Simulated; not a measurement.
A junction of MgSe and KF (rock salt type) with the (001) plane, the lattice of MgSe, plain interfaces has a valence offset of -4.86 eV and a conduction offset of +0.31 eV (KF less MgSe; cell of 6/6 layers).

Plane-wave PAW runs of the program at 420 eV without spin–orbit coupling: superlattices relaxed at PBE give the line-up of the potential, and HSE06 the edges of the strained bulks, on coarser meshes and at the points of PBE's edges. Conduction edges are the lowest valleys, and lattices are PBE's, which mostly lie over measured ones. Materials are held in the type named, stable or not, and perovskites are cubic and untilted by symmetry.

The pair is picked from cases where an offset moves by 0.05 eV or more; larger jumps than 0.2 eV per 1 % of strain, or 0.6 eV, are left out as doubtful line-ups.

Task: How do they change on going to the (110) plane (cell of 7/7 layers)?

Result: The valence offset moves by -0.20 eV to -5.06 eV, and the conduction offset moves by -0.18 eV to +0.13 eV.
